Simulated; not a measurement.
## The (210) surface of diamond in its 1x1 cell, relaxed from an ideal cut (the real face may reconstruct), outermost plane spacing 0.40 Å in the ideal cut

Computed with r2SCAN, at the PBE geometry (plane waves to 500 eV, PAW).

Model: 29-atom slab, 11.2 Å thick at the start, 8x7x1 mesh, Fermi-Dirac 0.025 eV, dipole correction, single point; on the structure that PBE left under its start's symmetry; no spin, no spin-orbit, no U.

```yaml
surface energy (mean of both faces): 6.13 J/m²
ionisation potential (bulk valence edge below the top vacuum level): 6.43 eV
electron affinity (the ionisation potential less the bulk band gap): 2.09 eV
gap_of_the_slab_on_its_k_mesh: 2.08 eV
highest_filled_level_below_the_top_vacuum_level: 6.39 eV
cost: about 5 core-minutes (a rough figure)
```
